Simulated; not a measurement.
Start of a relaxation of fcc Al (1 1 1) on corundum (0 0 1) (film strained to the substrate, faces as cut), prepared with a machine-learned potential:

```
CELL_PARAMETERS angstrom
      4.80875     0.00000    -0.00009
     -2.40438     4.16450     0.00166
      1.00134    -0.33752    24.53231
ATOMIC_POSITIONS crystal
  Al 0.97801 0.01114 0.13237
  Al 0.65588 0.33919 0.06586
  Al 0.31324 0.67690 0.12109
  Al 0.63200 0.35052 0.20782
  O  0.66331 0.99756 0.08603
  O  0.29843 0.32995 0.08603
  O  0.61435 0.68385 0.17388
  O  0.30170 0.98846 0.17387
  O  0.99709 0.37116 0.17387
  O  0.99565 0.69482 0.08604
  Al 0.61347 0.35901 0.31734
  Al 0.29524 0.68545 0.22812
  Al 0.95032 0.02416 0.29667
  Al 0.26858 0.69760 0.38582
  O  0.31760 0.35567 0.26273
  O  0.92872 0.66000 0.26271
  O  0.24625 0.02769 0.35143
  O  0.94169 0.33412 0.35138
  O  0.63520 0.72303 0.35138
  O  0.62188 0.04889 0.26272
  Al 0.24960 0.70417 0.49298
  Al 0.93154 0.03216 0.40629
  Al 0.58549 0.37101 0.48164
  Al 0.90711 0.04209 0.54941
  O  0.94893 0.69828 0.44029
  O  0.56618 0.01107 0.44026
  O  0.89918 0.38311 0.52823
  O  0.56690 0.68707 0.52836
  O  0.26341 0.05153 0.52779
  O  0.26208 0.39434 0.44027
  Al 0.72561 0.31512 0.66084
  Al 0.39302 0.64765 0.66060
  Al 0.06389 0.97917 0.65206
  Al 0.71070 0.65139 0.75606
  Al 0.37235 0.98100 0.75603
  Al 0.04249 0.31186 0.75533
  Al 0.69097 0.99105 0.85366
  Al 0.36075 0.32205 0.85356
  Al 0.02201 0.65138 0.85351
  Al 0.67369 0.32972 0.95785
  Al 0.34200 0.66236 0.94819
  Al 0.00873 0.99561 0.94828
```

These are PBE (plane waves to 420 eV, PAW) values and carry that method's errors. Scalar-relativistic, without spin–orbit coupling; the runs are not spin-polarised. Its k-point mesh 6×6×1, Fermi–Dirac width 0.05 eV.

Held fixed: cell quantities a, b, gamma; free forces relaxed under 0.04 eV/Å.

Q: What does it relax into, and how much energy is released?

A: The energy falls by 1.537 eV, and the end has space group P1.

```
CELL_PARAMETERS angstrom
      4.80833     0.00064    -0.06340
     -2.40363     4.16335     0.11477
      0.67826     0.14269    24.16588
ATOMIC_POSITIONS crystal
  Al 0.95638 0.09498 0.13076
  Al 0.61970 0.40995 0.05801
  Al 0.29550 0.75404 0.11774
  Al 0.60690 0.40903 0.20572
  O  0.64519 0.08151 0.08319
  O  0.28124 0.41217 0.08425
  O  0.59755 0.75206 0.17083
  O  0.27388 0.05048 0.17034
  O  0.97264 0.44415 0.17011
  O  0.98876 0.78024 0.07151
  Al 0.59105 0.39341 0.31685
  Al 0.27009 0.74000 0.22650
  Al 0.92655 0.06203 0.29593
  Al 0.24756 0.71544 0.38624
  O  0.29222 0.40089 0.26093
  O  0.90563 0.70592 0.26172
  O  0.22542 0.05460 0.35186
  O  0.91912 0.35985 0.35180
  O  0.61195 0.74946 0.35106
  O  0.59843 0.09563 0.26099
  Al 0.22192 0.70153 0.49501
  Al 0.91065 0.04644 0.40706
  Al 0.56105 0.36034 0.48197
  Al 0.89778 0.04547 0.55477
  O  0.91990 0.70342 0.44195
  O  0.54485 0.01124 0.44264
  O  0.87221 0.37403 0.52958
  O  0.52845 0.67545 0.54133
  O  0.23630 0.04339 0.52849
  O  0.24362 0.40502 0.44242
  Al 0.77873 0.24908 0.65693
  Al 0.44126 0.57288 0.62189
  Al 0.11502 0.90921 0.65625
  Al 0.76570 0.57068 0.75697
  Al 0.43476 0.90171 0.75585
  Al 0.10822 0.23963 0.75062
  Al 0.74899 0.88600 0.85587
  Al 0.40657 0.21731 0.86225
  Al 0.08008 0.55526 0.85703
  Al 0.73734 0.20733 0.95589
  Al 0.40107 0.54748 0.95664
  Al 0.07502 0.88363 0.99091
```
